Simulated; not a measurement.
Consider a (110) superlattice of 18 layers of MgS and 2 of ZnSe (both in the zinc blende type), in-plane lattice that of GaAs; the cell holds Mg18S18Zn2Se2 (MgS held in this type, which need not be the stable form); the substrate's cell, relaxed on its own mesh, departs from cubic by 0.1 %.

Computed with PBE (plane waves to 420 eV, PAW). No spin–orbit coupling; PBE gaps are too small against experiment. Its k-point mesh 6×4×1, Fermi–Dirac width 0.01 eV.

Task: Predict its period and gap.

Result: 
| Property | Result |
|---|---|
| period | 40.05 Å |
| in-plane lattice vector | 4.064 Å |
| strain of bulk MgS held on this lattice, in plane and along the normal | +0.87 and +0.77 %, then -0.69 % |
| PBE gap of the superlattice over the mesh and listed points off it | 2.22 eV |
